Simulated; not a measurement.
## TiGe2 under a change: Ge → Hg

Take TiGe$_{2}$ (space group Fddd, No. 70; a = 5.0731 Å, b = 8.6619 Å, c = 8.8256 Å) as the base.

Modification: every Ge is replaced by Hg, then cell and atoms are relaxed.

Method: plane-wave PAW DFT at the PBE level (unnamed code 420 eV), no SOC, earlier PAW set. Settings: 11×11×11 k-points, 0.05 eV Fermi–Dirac smearing, for the changed cell.

| quantity | base | changed | shift |
|---|---|---|---|
| volume per atom | 16.16 Å³ | 20.39 Å³ | +4.23 Å³ |
| space group | Fddd (No. 70) | Fddd (No. 70) | – |
| shortest interatomic distance | 2.640 Å | 2.881 Å | +0.2416 Å |
| band gap | zero | zero | – |

Whether these cells are dynamically stable was not tested. As relaxed here, TiHg2 is a hypothetical phase, not in the database extracts checked. All final runs are without spin polarisation. TiHg2 has a high density of states at the Fermi level and may be magnetic at this level.
